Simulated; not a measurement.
## Pressure series in ZnSiP2

Consider ZnSiP$_{2}$ in the chalcopyrite structure (space group I-42d, No. 122; a = 5.378 Å, c = 10.466 Å).

Cell and atoms are relaxed at each pressure.

Level of theory: r2SCAN (PAW; 500 eV plane waves; no spin-orbit coupling).

```
case              shortest interatomic distance  width of the top valence band  band gap
----------------  -----------------------------  -----------------------------  --------
base                                    2.256 Å                        1.27 eV   1.55 eV
pressure −2 GPa                         2.271 Å                        1.22 eV   1.60 eV
pressure −1 GPa                         2.264 Å                        1.25 eV   1.58 eV
pressure 1.8 GPa                        2.245 Å                        1.31 eV   1.51 eV
pressure 4.2 GPa                        2.230 Å                        1.36 eV   1.46 eV
pressure 9 GPa                          2.204 Å                        1.45 eV   1.36 eV
pressure 18 GPa                         2.165 Å                        1.60 eV   1.19 eV
pressure 30 GPa                         2.124 Å                        1.76 eV   1.00 eV
pressure 45 GPa                         2.084 Å                        1.93 eV   0.78 eV
pressure 60 GPa                         2.051 Å                        2.09 eV   0.57 eV
```

Load acts through the strain it causes; cell and atoms are relaxed under it. No phonon test of stability was made. No other phases were tried under pressure.
